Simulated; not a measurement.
A self-consistent single point of ZnHg3 (Fm-3m, 4 atoms in the cell) with the unnamed code

Method: PBEsol, PAW files made with PBE (plane waves; the unnamed code).

The input file:

Unnamed-code input:
```yaml
# ZnHg3
crystal:
  lattice:
    - [0.000000, 3.677724, 3.677724]
    - [3.677724, 0.000000, 3.677724]
    - [3.677724, 3.677724, 0.000000]
  atoms:
    - { symbol: Zn, position_ang: [0.000000, 0.000000, 0.000000] }
    - { symbol: Hg, position_ang: [1.838862, 1.838862, 1.838862] }
    - { symbol: Hg, position_ang: [5.516586, 5.516586, 5.516586] }
    - { symbol: Hg, position_ang: [3.677724, 3.677724, 3.677724] }
basis:
  ecutwfc: 420.0 eV
kpoints:
  mp_grid: { grid: [8, 8, 8] }
hamiltonian:
  xc: pbesol
  pseudopotentials: { paw: { folder: ./paw }, kind: paw }
scf:
  occupations: { method: gaussian, width: 0.2 eV }
output:
  forces: true
  eigenvalues: true
  stress: true
```

Output (repeated stretches shortened):

```
WARN dft: RAYON_NUM_THREADS=1 ignored (pool sized by the plan → 1); use --threads N
Pseudopotentials: kind: paw
Pseudopotential: Zn, paw, valence charge 12
Pseudopotential: Hg, paw, valence charge 20
Crystal: 4 atoms, lattice volume = 99.487 Å³
Basis set: ecut = 420 eV, 1917 PW (Γ), exchange–correlation on 72×72×72 points (8 copies of the dense FFT grid, shifted against one another)
Bands: 44, of which v1, the nominal top of the filled ones, is band 36 counted from 1 (35 counted from 0)
Symmetry: 48 space group operations
Space group: Fm-3m (ITA 225), of the structure as read, at distance tolerance 4.6e-5 Å
k-points: 29 of 512
PAW frozen core: Zn, regenerated for the run's functional, and the local potential with it
PAW frozen core: Hg, regenerated for the run's functional, and the local potential with it
Initial density: superposition of atomic densities (chi_scale 0.1, normalization cell, long waves kept (reshape's long-wave potential 0.00 eV rms))
Initial wavefunctions: pseudopotential atomic-orbital guess
Eigensolver: davidson
Functional: x = pbesol(κ = 0.804, μ = 0.12345679012345678), c = pbesol(β = 0.046)
SCF iter   1: F=—  HF=-44290.784838 eV  |F-HF|=—  |Δ(HF+E_count)|=         —  Δρ=3.68e-2  dr2=1.92e0  ethr=3.10e-3  ⟨swp⟩=7.1  Hψ=4767  notcnv=0  defer=1
all-band conjugate gradients solve this SCF's bands
preconditioner: auto → Resta (q_TF=auto, 2.585 Å⁻¹)
SCF iter   2: F=—  HF=-44290.310038 eV  |F-HF|=—  |Δ(HF+E_count)|=   4.75e-1  Δρ=1.21e-2  dr2=2.79e-1  ethr=2.66e-3  ⟨swp⟩=2.1  Hψ=2360  notcnv=0  defer=65
SCF iter   3: F=—  HF=-44290.227389 eV  |F-HF|=—  |Δ(HF+E_count)|=   8.26e-2  Δρ=7.33e-3  dr2=5.49e-2  ethr=3.88e-4  ⟨swp⟩=2.0  Hψ=1937  notcnv=0  defer=65
SCF iter   4: F=—  HF=-44290.214146 eV  |F-HF|=—  |Δ(HF+E_count)|=   1.32e-2  Δρ=3.68e-3  dr2=8.57e-3  ethr=7.63e-5  ⟨swp⟩=2.0  Hψ=1892  notcnv=0  defer=65
SCF iter   5: F=—  HF=-44290.215319 eV  |F-HF|=—  |Δ(HF+E_count)|=   1.17e-3  Δρ=1.05e-3  dr2=8.44e-4  ethr=1.19e-5  ⟨swp⟩=2.2  Hψ=1952  notcnv=0  defer=65
SCF iter   6: F=—  HF=-44290.215256 eV  |F-HF|=—  |Δ(HF+E_count)|=   6.25e-5  Δρ=2.74e-4  dr2=4.01e-5  ethr=1.17e-6  ⟨swp⟩=2.5  Hψ=2055  notcnv=0  defer=65
SCF iter   7: F=—  HF=-44290.215289 eV  |F-HF|=—  |Δ(HF+E_count)|=   3.22e-5  Δρ=8.71e-5  dr2=4.19e-6  ethr=5.57e-8  ⟨swp⟩=2.1  Hψ=1896  notcnv=0  defer=65
SCF iter   8: F=—  HF=-44290.215289 eV  |F-HF|=—  |Δ(HF+E_count)|=   1.11e-7  Δρ=1.20e-5  dr2=1.17e-7  ethr=5.82e-9  ⟨swp⟩=2.0  Hψ=1992  notcnv=0  defer=65
SCF iter   9: F=-44290.215289 eV  HF=-44290.215289 eV  |F-HF|=8.31e-9  |Δ(HF+E_count)|=   2.05e-8  Δρ=5.22e-6  dr2=1.96e-8  ethr=1.39e-10  ⟨swp⟩=10.0  Hψ=5289  notcnv=0
SCF 1 converged in 9 iterations: F = -44290.215289 eV  dr2 = 1.96e-8
SCF converged after 9 iterations
Free energy (F): -44290.215289 eV
Harris-Foulkes:  -44290.215289 eV  (|F-HF|=8.31e-9)
Internal energy: -44290.203063 eV  (E = F + TS)
E sigma→0 (E₀):  -44290.209176 eV
Entropy (-TS):   -0.012226 eV (-3.056 meV/atom)
Fermi energy:    11.319600 eV
--- Per-component energies (eV) ---
  E_band       = -1286.375018
  E_kinetic    = 1869.834424
  E_local      = -10021.471437  (includes V_loc(G=0)·N_el)
  E_nonlocal   = 1080.630088
  E_hartree    = 4186.761699
  E_xc         = -701.322328
  E_vxc        = -793.970832  (∫ρ·V_xc dr)
  E_paw        = -31299.875103  (= ΣΔE_a)
  E_vpaw       = -1794.930454  (= ΣTr[D̂ρ^β])
  E_aug_tail   = 0.001017  (compensation charges beyond the density's cutoff)
  E_ewald      = -9406.544908
  E_core_change = 1.783485  (= ΣΔE_core)
  E_smearing   = -0.012226  (= −TS)
  E_closure    = 0.000000  (closes the sum)
  Σ components = -44290.215289   (vs F -44290.215289, Δ=0.00e0)
--- Forces (eV/Å), atoms counted from 1 ---
  atom   1  Zn    -0.00000000     0.00000000    -0.00000000
   [... zero for the other atoms too ...]
  max |Σ_I F_I| component: 3.76e-18 eV/Å
--- Stress (GPa, compression-positive) ---
       -3.942068       0.000000       0.000000
        0.000000      -3.942068      -0.000000
        0.000000       0.000000      -3.942068
  P = ⅓ Tr σ = -3.9421 GPa (-39.421 kbar)
  The stress holds the Pulay correction. Without it, at fixed plane waves, as pw.x and ABINIT print it: P = -3.9913 GPa
--- Band table (eV; the first three rows and the last of 29) ---
  k-point 0: bands = ["-103.2839", "-103.2837", "-103.2709", "-51.5746", "-51.5746", "-51.5746", "-51.5717", "-51.5717", "-51.5717", "-51.5549", "-51.5549", "-51.5549", "3.1655", "4.1316", "4.1316", "4.5832", "4.5832", "4.5832", "4.6011", "4.6011", [...]
  k-point 1: bands = ["-103.2838", "-103.2837", "-103.2709", "-51.5749", "-51.5749", "-51.5749", "-51.5714", "-51.5714", "-51.5710", "-51.5553", "-51.5548", "-51.5548", "3.3098", "4.1725", "4.1725", "4.4071", "4.5032", "4.5032", "4.6241", "4.6241", [...]
  k-point 2: bands = ["-103.2838", "-103.2838", "-103.2709", "-51.5756", "-51.5756", "-51.5750", "-51.5710", "-51.5710", "-51.5701", "-51.5561", "-51.5546", "-51.5546", "3.7079", "4.2852", "4.2868", "4.2868", "4.4353", "4.4353", "4.6058", "4.6058", [...]
  k-point 28: bands = ["-103.2838", "-103.2838", "-103.2709", "-51.5784", "-51.5746", "-51.5746", "-51.5719", "-51.5692", "-51.5692", "-51.5560", "-51.5560", "-51.5536", "4.2264", "4.2264", "4.2802", "4.2840", "4.4240", "4.5392", "4.5392", "4.5905", [...]
```

The run converged in 9 iterations.

The starting cell comes from a database of computed structures (which also holds hypothetical and non-ambient phases and stackings), without a prior relaxation at this level. Its lattice was rescaled by a random factor within 2.5 % of one. Spin-orbit coupling is off. With a pressure of about -4 GPa the cell is away from its equilibrium volume at this level. The unnamed code's pressure includes its estimate of the finite-basis (Pulay) stress.
